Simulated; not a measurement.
Starting structure for CO on the 1x1 (100) surface of monoclinic ZrO2 (cut with top plane 2 O), one in a 1x1 cell, started at the site 'hollow O-O-O over O at depth 6.9 Å'.

Host crystal: monoclinic ZrO2, with a band gap (PBE, scalar-relativistic without spin-orbit coupling).

```xyz
26
Lattice="5.2418 0.0000 0.0000 0.0000 5.3788 0.0000 0.0000 0.0000 29.0000" Properties=species:S:1:pos:R:3 pbc="T T T"
O      1.0287     4.6930     9.7952
O      1.5922     2.0036     9.7952
Zr     0.3851     0.8845    10.8571
Zr     2.2357     3.5739    10.8571
O      3.8845     4.8514    11.6201
O      3.9781     2.1620    11.6201
O      1.2717     2.3532    12.3069
O      1.3492     5.0426    12.3069
Zr     2.9062     0.9371    13.0821
Zr     4.9565     3.6265    13.0821
O      3.4997     2.6974    14.1411
O      4.3629     5.3869    14.1411
O      0.8788     3.6274    14.8589
O      1.7420     0.9380    14.8589
Zr     0.2853     0.0089    15.9179
Zr     2.3356     2.6983    15.9179
O      3.8926     3.9717    16.6931
O      3.9701     1.2823    16.6931
O      1.2636     1.4734    17.3799
O      1.3573     4.1628    17.3799
Zr     3.0060     0.0615    18.1429
Zr     4.8566     2.7509    18.1429
O      3.6495     1.6319    19.2048
O      4.2131     4.3213    19.2048
C      1.0287     2.4864    20.9248
O      1.0287     2.4864    22.0748
```

Method: PBE (plane waves to 420 eV, PAW).

Set-up: 26 atoms, 9.4 Å thick at the start under the adsorbate (thin: gaps and levels are the slab's own); mesh 4x4x1; 0.01 eV smearing; dipole correction on; 12 atoms held, the rest relaxed; no symmetry held; no spin, no spin-orbit, no U, no dispersion correction. Held atoms (counted from 1): 1, 2, 3, 4, 5, 6, 7, 8, 9, 10, 11, 12.

Which atoms move most when this structure relaxes, how far, and what energy is gained?

the energy falls by 0.22 eV. At the end it is bonded to Zr. In PBE it is, or lies within 0.03 eV of, the lowest of the starts that converged. Moves over a fifth of the largest (Å, atoms counted from 1):

```tsv
atom	Δx	Δy	Δz
O26	0.22	0.12	-0.59
C25	-0.11	0.11	-0.52
```

Path of the relaxation:

```json
[
 {"step": "1", "E − E_final (eV)": "0.220", "largest force component (eV/Å)": "1.881"},
 {"step": "3", "E − E_final (eV)": "0.099", "largest force component (eV/Å)": "3.004"},
 {"step": "5", "E − E_final (eV)": "0.068", "largest force component (eV/Å)": "2.986"},
 {"step": "7", "E − E_final (eV)": "0.005", "largest force component (eV/Å)": "0.055"},
 {"step": "9", "E − E_final (eV)": "0.002", "largest force component (eV/Å)": "0.090"},
 {"step": "11", "E − E_final (eV)": "0.001", "largest force component (eV/Å)": "0.098"},
 {"step": "12", "E − E_final (eV)": "0.000", "largest force component (eV/Å)": "0.137"},
 {"step": "16", "E − E_final (eV)": "0.000", "largest force component (eV/Å)": "0.012"}
]
```
